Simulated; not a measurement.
The parent structure is TeO2 (space group P2_12_12_1, No. 19).

```
CELL_PARAMETERS angstrom
      4.99641     0.00000     0.00000
      0.00000     4.99926     0.00000
      0.00000     0.00000     7.65343
ATOMIC_POSITIONS crystal
  Te 0.71536 0.53466 0.37502
  Te 0.78464 0.46534 0.87502
  Te 0.21536 0.96534 0.62498
  Te 0.28464 0.03466 0.12498
  O  0.50578 0.14576 0.93530
  O  0.99422 0.85424 0.43530
  O  0.00578 0.35424 0.06470
  O  0.49422 0.64576 0.56470
  O  0.39608 0.25532 0.31476
  O  0.10392 0.74468 0.81476
  O  0.89608 0.24468 0.68524
  O  0.60392 0.75532 0.18524
```

Cartesian axes are those of the cell as printed.

All numbers come from plane-wave PAW DFT at the PBE level (unnamed code 420 eV), no SOC, earlier PAW set.

Strains are applied to the cell and any free atomic positions relax; under biaxial strain the out-of-plane vector relaxes too.

One change was made to it. Results:

```json
[
 {"quantity": "gap character", "base": "indirect, Y–Γ (60 % along) → k = (0.167, 1/3, 0) in the run's primitive reciprocal basis", "after": "indirect, k = (0.167, 0, 0) in the run's primitive reciprocal basis → k = (0.167, 1/3, 0) in the run's primitive reciprocal basis"},
 {"quantity": "smallest direct gap", "base": "2.96 eV", "after": "2.91 eV"},
 {"quantity": "pressure (mean of the normal stresses, compression positive)", "base": "0.00 GPa", "after": "-0.55 GPa"}
]
```

Task: Name the change that was made.
A) strain tensor (xx, yy, zz, yz, xz, xy) = (+1.63, +0.44, −0.60, −0.17, +0.07, −0.89) %
B) biaxial strain +1.41 %, plane normal [001], relaxed out of plane
C) uniaxial strain ε_zz = +0.71 %

Result: B, biaxial strain +1.41 %, plane normal [001], relaxed out of plane. For comparison, the gap character in the other runs: strain tensor (xx, yy, zz, yz, xz, xy) = (+1.63, +0.44, −0.60, −0.17, +0.07, −0.89) % gives indirect, k = (0, 0.167, 0) in the run's primitive reciprocal basis → Γ–T (57 % along); uniaxial strain ε_zz = +0.71 % gives indirect, Γ–X (60 % along) → k = (0.167, 1/3, 0) in the run's primitive reciprocal basis.

Spin-orbit coupling, missing from the scalar runs, can matter with Te. Whether these cells are dynamically stable was not tested. Labels are those of the standard path for the cell's own space group.
